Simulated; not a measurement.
**InP: band gap against strain**

InP (zinc blende, F-43m, 26.457 Å³/atom at rest) under an equal strain ε in the (111) plane with the normal axis free, as in a coherent film. PBE in a plane-wave DFT program (PAW, default set), 420 eV, 10×10×10 Γ-centred mesh, Fermi-Dirac smearing 0.05 eV; ions are relaxed within the symmetry of each cell. Gaps are the smallest over the k-mesh and a band path, without spin-orbit coupling; in all rows the valence edge lies at about 0.0 Å⁻¹ from Γ and the conduction edge at Γ.

Here s stands for strain and Eg for gap.

| strain (%) | gap (eV) |
|---|---|
| 0.00 | 0.44 |
| 0.42 | 0.38 |
| 0.83 | 0.33 |
| 1.25 | 0.28 |
| 2.50 | ? |

Taking a straight line for Eg over the 4 complete rows: Means: s 0.62500, Eg 0.358. About the means, the sum of products is -0.11025 and the sum of squares of s is 0.86530; the slope is their ratio. Least squares gives Eg = 0.437 - 0.1274·s. Residuals (row less fit): 0.003, -0.003, -0.001, 0.002; standard error 0.004 (degrees of freedom: 2). Over these rows the gap moves by -13 ± 0.4 eV per unit strain.

What does the fit predict for Eg at s = 2.50, and how far is the calculated value from it?

Eg = 0.437 - 0.1274 × 2.50 = 0.118 eV. The calculation gives 0.16 eV, 0.042 eV above the prediction (15.0 % of the range of Eg in the table). The row lies outside the fitted rows, so this is an extrapolation. The fitted rows scatter only by rounding.

One order more, fitted to all 7 runs of the series, follows each within 0.01, so the miss is the next term of a smooth law. Spin-orbit coupling is left out, which can shift this property for InP. Rows are the converged runs of the series near zero and its far end; series whose fitted rows scatter by over a few per cent of the range, as at a crossing or softening among them, aren't shown in this form. Most that stay on the fit to the last digits aren't either.
